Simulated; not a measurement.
Input and output of a self-consistent single point for BeO (P6_3mc, 4 atoms in the cell) (unnamed code).

Method: LDA (PW92), default PAW files made with PBE (plane waves; the unnamed code).

```yaml
crystal:
  lattice:
    - [2.66734, 0.00000, 0.00000]
    - [-1.33367, 2.30998, 0.00000]
    - [0.00000, 0.00000, 4.33226]
  atoms:
    - { symbol: Be, position: [0.33333, 0.66667, 0.00016] }
    - { symbol: Be, position: [0.66667, 0.33333, 0.50016] }
    - { symbol: O, position: [0.33333, 0.66667, 0.37734] }
    - { symbol: O, position: [0.66667, 0.33333, 0.87734] }
```

Reference input (self-consistent single point, DFT, PBE, plane waves, default PAW files): kpoints.mp_grid.grid = 7 7 4; hamiltonian.xc = pbe; hamiltonian.pseudopotentials = {kind: paw} (the program's default PAW files); scf.occupations.method = fixed. This run's input differs from it in these lines:

Unnamed-code input:
```diff
@@ -14,3 +14,3 @@
 hamiltonian:
-  xc: pbe
+  xc: lda
   pseudopotentials: { kind: paw }
```

Log, with long lists cut:

```
SCF iter   1: F=—  HF=-1293.543790 eV  |F-HF|=—  |Δ(HF+E_count)|=         —  Δρ=1.57e-2  dr2=5.57e-2  ethr=1.77e-3  ⟨swp⟩=5.3  Hψ=1658  notcnv=0  defer=47
all-band conjugate gradients solve this SCF's bands
preconditioner: auto → none
SCF iter   2: F=—  HF=-1293.527658 eV  |F-HF|=—  |Δ(HF+E_count)|=   1.61e-2  Δρ=6.76e-3  dr2=5.30e-3  ethr=3.48e-4  ⟨swp⟩=2.8  Hψ=705  notcnv=0  defer=48
SCF iter   3: F=—  HF=-1293.525564 eV  |F-HF|=—  |Δ(HF+E_count)|=   2.09e-3  Δρ=1.62e-3  dr2=2.63e-4  ethr=3.31e-5  ⟨swp⟩=2.2  Hψ=488  notcnv=0  defer=48
SCF iter   4: F=—  HF=-1293.525339 eV  |F-HF|=—  |Δ(HF+E_count)|=   2.25e-4  Δρ=7.18e-5  dr2=3.87e-7  ethr=1.65e-6  ⟨swp⟩=1.1  Hψ=304  notcnv=0  defer=7
SCF iter   5: F=—  HF=-1293.525337 eV  |F-HF|=—  |Δ(HF+E_count)|=   1.33e-6  Δρ=8.45e-6  dr2=7.96e-9  ethr=2.42e-9  ⟨swp⟩=2.1  Hψ=474  notcnv=0
SCF iter   6: F=-1293.525337 eV  HF=-1293.525337 eV  |F-HF|=1.89e-11  |Δ(HF+E_count)|=   6.21e-9  Δρ=4.17e-7  dr2=3.18e-11  ethr=4.97e-11  ⟨swp⟩=2.3  Hψ=1223  notcnv=0
SCF 1 converged in 6 iterations: F = -1293.525337 eV  dr2 = 3.18e-11
Free energy (F): -1293.525337 eV
Internal energy: -1293.525337 eV  (E = F + TS)
E sigma→0 (E₀):  -1293.525337 eV
Fermi energy:    5.987293 eV
--- Forces (eV/Å), atoms counted from 1 ---
  atom   1  Be    -0.00000000    -0.00000000    -0.01958511
  atom   2  Be     0.00000000     0.00000000    -0.01958511
  atom   3  O      0.00000000     0.00000000     0.01957833
  atom   4  O     -0.00000000    -0.00000000     0.01957833
--- Stress (GPa, compression-positive) ---
       -0.755706      -0.000000       0.000000
       -0.000000      -0.755706      -0.000000
        0.000000       0.000000      -0.453931
  P = ⅓ Tr σ = -0.6551 GPa (-6.551 kbar)
  The stress holds the Pulay correction. Without it, at fixed plane waves, as pw.x and ABINIT print it: P = -1.8534 GPa
```

The run converged in 6 iterations. Against the reference run the pressure goes from 11.38 to -0.66 GPa, the largest force moves little (0.022 to 0.020 eV/Å) and the gap on the mesh goes from 7.982 to 7.913 eV.

The starting cell comes from a database of computed structures (which also holds hypothetical and non-ambient phases and stackings), without a prior relaxation at this level. Its lattice was rescaled by a random factor within 2.5 % of one. The unnamed code's pressure includes its estimate of the finite-basis (Pulay) stress. Without the estimate this run gives -1.85 GPa.
